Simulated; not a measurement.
Several settings converged on a (001) slab of YSF (cut from a parent of space group no. 129; 6 atoms in the cell)

```
CELL_PARAMETERS angstrom
      3.79185     0.00000     0.00000
      0.00000     3.79185     0.00000
      0.00000     0.00000    18.86339
ATOMIC_POSITIONS crystal
  Y  0.00000 0.50000 0.58265
  Y  0.50000 0.00000 0.41735
  S  0.00000 0.50000 0.37109
  S  0.50000 0.00000 0.62891
  F  0.00000 0.00000 0.50000
  F  0.50000 0.50000 0.50000
```

Base method: PBEsol, default PAW files made with PBE (plane waves).

Base settings: basis.ecutwfc = 30.9 Ry; kpoints.mp_grid.grid = 6 6 1; hamiltonian.xc = pbesol; hamiltonian.pseudopotentials = {kind: paw} (the program's default PAW files); scf.occupations.method = fermi_dirac; scf.occupations.width = 0.0037 Ry.

The count of work is k-points × plane waves × bands × iterations; it is no time. 

**The vacuum**

The mesh stays at the base's, so the ladder's end is converged at best in this setting alone.

Only quantities that move along the ladder and can be compared are tabulated.

```tsv
vacuum between outermost atoms (Å)	free energy less the last step's (meV/atom)	largest difference of a force vector from the last step's (eV/Å)	gap on the mesh (eV)	count of work / last
3.0	-48.75	0.462	1.638	0.22
4.0	-9.16	0.081	1.827	0.26
5.0	-1.61	0.009	1.802	0.28
6.0	-0.28	0.002	1.797	0.31
7.0	-0.05	0.001	1.796	0.34
8.0	0.00	0.000	1.795	0.37
10.0	0.00	0.000	1.795	0.43
12.0	0.01	0.000	1.795	0.48
14.0	-0.01	0.000	1.795	0.54
17.0	0.00	0.000	1.795	0.63
20.0	0.00	0.000	1.795	0.71
25.0	0.00	0.000	1.795	0.86
30.0	0.00	0.000	1.795	1.0
```

Smallest vacuum between outermost atoms (Å) that holds the gap on the mesh within 0.01 eV of the last step, with all finer ones: 5.0, at 0.28 of the last step's count of work; the step before is off by 0.032 eV.

Smallest vacuum between outermost atoms (Å) that holds the forces within 0.005 eV/Å of the last step, with all finer ones: 6.0, at 0.31 of the last step's count of work; the step before is off by 0.009 eV/Å.

Smallest vacuum between outermost atoms (Å) that holds the free energy within 1 meV/atom of the last step, with all finer ones: 6.0, at 0.31 of the last step's count of work; the step before is off by 1.6 meV/atom.

**The plane-wave cutoff**

The mesh stays at the base's, so the ladder's end is converged at best in this setting alone.

Only quantities that move along the ladder and can be compared are tabulated.

| basis.ecutwfc | free energy less the last step's (meV/atom) | largest difference of a force vector from the last step's (eV/Å) | count of work / last |
|---|---|---|---|
| 15.4 Ry | 3071.48 | 0.181 | 0.16 |
| 18.4 Ry | 990.66 | 0.138 | 0.18 |
| 21.7 Ry | 259.91 | 0.012 | 0.24 |
| 26.1 Ry | 34.61 | 0.012 | 0.27 |
| 30.9 Ry | 2.33 | 0.001 | 0.36 |
| 37.1 Ry | 0.57 | 0.001 | 0.46 |
| 46.3 Ry | 0.29 | 0.000 | 0.65 |
| 61.7 Ry | 0.00 | 0.000 | 1.0 |

Coarsest basis.ecutwfc that holds the forces within 0.005 eV/Å of the last step, with all finer ones: 30.9 Ry, at 0.36 of the last step's count of work; the step before is off by 0.012 eV/Å.

Coarsest basis.ecutwfc that holds the free energy within 2 meV/atom of the last step, with all finer ones: 37.1 Ry; the step before is off by 2.3 meV/atom.

On the base run: the starting cell comes from a database of computed structures (which also holds hypothetical and non-ambient phases and stackings), without a prior relaxation at this level. The slab is cut from that crystal, and its faces are unrelaxed. Its lattice was rescaled by up to half a per cent. Spin polarisation is off, though cut faces can carry moments; a gap of a slab can lie between surface states.

Keys are those of the program.
